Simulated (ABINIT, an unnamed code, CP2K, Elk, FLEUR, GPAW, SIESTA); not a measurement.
# KF (Fm-3m, 2 atoms in the cell) computed with different codes at matched settings

Self-consistent single point.

```
CELL_PARAMETERS angstrom
      0.00000     2.65627     2.65627
      2.65627     0.00000     2.65627
      2.65627     2.65627     0.00000
ATOMIC_POSITIONS crystal
  K  0.00000 0.00000 0.00000
  F  0.50000 0.50000 0.50000
```

Shared settings, as the unnamed code writes them: kpoints.mp_grid.grid = 6 6 6; scf.occupations.method = fixed. Potentials and cutoffs stand in the table.

```json
[
 {"code": "Elk", "model": "PBEsol, all-electron FP-LAPW, Elk's shipped species files, default APW+lo basis", "gap on the mesh (eV)": "6.321", "cutoff": "default"},
 {"code": "unnamed code", "model": "PBEsol, PAW files made with PBE", "gap on the mesh (eV)": "6.135", "cutoff": "default"},
 {"code": "CP2K", "model": "PBEsol, GPW, DZVP-MOLOPT-SR-GTH basis, GTH-PBE potentials (GTH_POTENTIALS)", "gap on the mesh (eV)": "6.197", "cutoff": "grid 550 Ry"},
 {"code": "FLEUR", "model": "PBEsol, all-electron FLAPW (FLEUR), scalar-relativistic valence", "gap on the mesh (eV)": "6.290", "cutoff": "Kmax 3.8 1/bohr"},
 {"code": "GPAW", "model": "PBEsol, GPAW PAW datasets PBEsol (made by gpaw-setup)", "gap on the mesh (eV)": "6.131", "cutoff": "950 eV"},
 {"code": "SIESTA", "model": "GGA PBEsol, numerical atomic orbitals DZP, PseudoDojo PBEsol standard norm-conserving potentials (rewritten from UPF to PSML)", "gap on the mesh (eV)": "5.493", "cutoff": "grid 300 Ry"},
 {"code": "ABINIT", "model": "PBEsol, norm-conserving pseudopotentials (PseudoDojo nc-sr-04 PBEsol standard)", "gap on the mesh (eV)": "6.151", "cutoff": "42 Ha"}
]
```

Gaps are read on the mesh.

The spread over the programs that give each value: gap on the mesh within 0.828 eV.

CP2K and SIESTA use small atom-centred bases, whose incompleteness enters pressures, forces and empty levels differently from a plane-wave cutoff. Elk and FLEUR treat all electrons, but the usual bases taken here (sphere radii, linearisation, local orbitals, empty states) were not tested for convergence, so the values are no reference for the others. In the pressure, SIESTA (by 3.13) lies more than 1 GPa from the median of the plane-wave programs. In the gap, Elk (by 0.187), FLEUR (by 0.155) and SIESTA (by 0.642) lie more than 0.12 eV from the median of the plane-wave programs.

The starting cell comes from a database of computed structures (which also holds hypothetical and non-ambient phases and stackings), without a prior relaxation at this level. Its lattice was rescaled by a random factor within 2.5 % of one.

Keys are those of the unnamed code.
